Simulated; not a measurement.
The reference is AlP in the zinc blende structure (space group F-43m, No. 216; a = 5.508 Å).

Levels (PAW): PBE (420 eV, no spin-orbit coupling); r2SCAN (500 eV, no spin-orbit coupling); HSE06 (420 eV, without spin-orbit coupling); PBE+SOC (420 eV, with spin-orbit coupling).

One geometry, relaxed with PBE, under each level:

Notes on the quantities. hole mass: degenerate bands, along [100]. Conduction levels: L is not listed for HSE06, so that row does not show whether L lies below Γ.

The valence-band top lists the three highest levels at Γ (Kramers pairs under SOC), from the VBM.

| level | band gap | lowest conduction level above the VBM at special points | valence-band top at Γ | electron mass | hole mass | pressure |
|---|---|---|---|---|---|---|
| PBE | 1.63 eV | X 1.63 eV; U 2.46 eV; K 2.46 eV; L 2.72 eV | 0.00, 0.00, 0.00 eV | 0.81 mₑ along k, 0.25 mₑ across (at X) | 0.19, 0.56, 0.56 mₑ (at Γ) | 0.00 GPa |
| r2SCAN | 1.96 eV | X 1.96 eV; U 2.82 eV; K 2.82 eV; L 3.22 eV | – | 0.77 mₑ along k, 0.25 mₑ across (at X) | 0.21, 0.55, 0.55 mₑ (at Γ) | -1.40 GPa |
| HSE06 | 2.31 eV | X 2.31 eV; U 3.21 eV; K 3.21 eV; Γ 4.01 eV | – | – | – | – |
| PBE+SOC | ___ | ___ | ___ | 0.81 mₑ along k, 0.25 mₑ across (at X) | ___ | 0.00 GPa |

Q: Give the withheld PBE+SOC results.

A: 
- PBE+SOC, band gap: 1.61 eV
- PBE+SOC, lowest conduction level above the VBM at special points: X 1.61 eV; U 2.44 eV; K 2.44 eV; L 2.70 eV
- PBE+SOC, valence-band top at Γ: 0.00, 0.00, -0.06 eV
- PBE+SOC, hole mass: 0.25, 0.56 mₑ (at Γ)

Single points use the geometry relaxed with PBE. Their cutoffs differ, which shifts pressures a little. The hybrid gap comes from the SCF mesh plus the semilocal run's edge points and a few special points and is an upper bound. Differences between runs with and without spin-orbit coupling are approximate. Masses are band curvatures over ±0.01 Å⁻¹ around the edge. Along k means along the line from Γ to the band edge. Whether these cells are dynamically stable was not tested.
